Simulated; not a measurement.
Start of a relaxation of (Hf,Ta)O(O,N) alloy cell HfTaNO3 (baddeleyite start), prepared with a machine-learned potential:

```yaml
crystal:
  lattice:
    - [4.21641, -0.00016, 5.22450]
    - [-5.09905, 5.14615, 0.00223]
    - [-5.09620, -5.14332, 0.00025]
  atoms:
    - { symbol: Ta, position: [0.71835, 0.94967, 0.49057] }
    - { symbol: Hf, position: [0.70792, 0.44797, 0.98505] }
    - { symbol: Hf, position: [0.28844, 0.55317, 0.01134] }
    - { symbol: Ta, position: [0.27880, 0.06351, 0.50797] }
    - { symbol: Hf, position: [0.79580, 0.02224, 0.06096] }
    - { symbol: Ta, position: [0.78920, 0.50833, 0.56471] }
    - { symbol: Ta, position: [0.20502, 0.48121, 0.43927] }
    - { symbol: Hf, position: [0.20791, 0.97947, 0.94397] }
    - { symbol: N, position: [0.97502, 0.13157, 0.40727] }
    - { symbol: N, position: [0.97057, 0.63216, 0.87472] }
    - { symbol: N, position: [0.03516, 0.37293, 0.12753] }
    - { symbol: O, position: [0.02886, 0.85954, 0.60088] }
    - { symbol: O, position: [0.55049, 0.62991, 0.37939] }
    - { symbol: O, position: [0.51369, 0.09825, 0.85378] }
    - { symbol: O, position: [0.48147, 0.89824, 0.14844] }
    - { symbol: N, position: [0.46455, 0.38248, 0.61292] }
    - { symbol: O, position: [0.34804, 0.80317, 0.47375] }
    - { symbol: O, position: [0.34559, 0.30226, 0.97425] }
    - { symbol: O, position: [0.65216, 0.69993, 0.02329] }
    - { symbol: O, position: [0.65177, 0.18953, 0.52392] }
    - { symbol: O, position: [0.14043, 0.51505, 0.68355] }
    - { symbol: O, position: [0.15623, 0.02116, 0.20363] }
    - { symbol: O, position: [0.85003, 0.97961, 0.79538] }
    - { symbol: O, position: [0.84450, 0.47866, 0.31344] }
```

Method: PBE (plane waves to 420 eV, PAW). No spin–orbit coupling; the runs are not spin-polarised. Its k-point mesh 4×4×4, Fermi–Dirac width 0.01 eV.

Held fixed: nothing of the cell; free forces relaxed under 0.03 eV/Å.

Question: What does it relax into, and how much energy is released?

Answer: The energy falls by 0.084 eV, and the end has space group P1.

```yaml
crystal:
  lattice:
    - [4.20483, -0.00810, 5.21947]
    - [-5.10133, 5.13724, 0.00754]
    - [-5.09726, -5.13322, 0.02020]
  atoms:
    - { symbol: Ta, position: [0.72008, 0.95046, 0.49307] }
    - { symbol: Hf, position: [0.71250, 0.44807, 0.98551] }
    - { symbol: Hf, position: [0.28610, 0.55299, 0.00836] }
    - { symbol: Ta, position: [0.28015, 0.06278, 0.50816] }
    - { symbol: Hf, position: [0.79476, 0.02273, 0.06527] }
    - { symbol: Ta, position: [0.78976, 0.50992, 0.56632] }
    - { symbol: Ta, position: [0.20474, 0.48340, 0.43589] }
    - { symbol: Hf, position: [0.20981, 0.98101, 0.94356] }
    - { symbol: N, position: [0.98038, 0.13476, 0.41125] }
    - { symbol: N, position: [0.97344, 0.63421, 0.87562] }
    - { symbol: N, position: [0.03348, 0.37000, 0.12507] }
    - { symbol: O, position: [0.02129, 0.85762, 0.59789] }
    - { symbol: O, position: [0.54503, 0.62761, 0.37880] }
    - { symbol: O, position: [0.50997, 0.09514, 0.85013] }
    - { symbol: O, position: [0.48530, 0.90104, 0.15002] }
    - { symbol: N, position: [0.46780, 0.38434, 0.61262] }
    - { symbol: O, position: [0.34954, 0.80507, 0.47919] }
    - { symbol: O, position: [0.35018, 0.30282, 0.98072] }
    - { symbol: O, position: [0.64963, 0.69896, 0.01717] }
    - { symbol: O, position: [0.64562, 0.18794, 0.51883] }
    - { symbol: O, position: [0.13528, 0.50416, 0.68099] }
    - { symbol: O, position: [0.15300, 0.01454, 0.20270] }
    - { symbol: O, position: [0.85294, 0.98683, 0.79668] }
    - { symbol: O, position: [0.84923, 0.48362, 0.31621] }
```
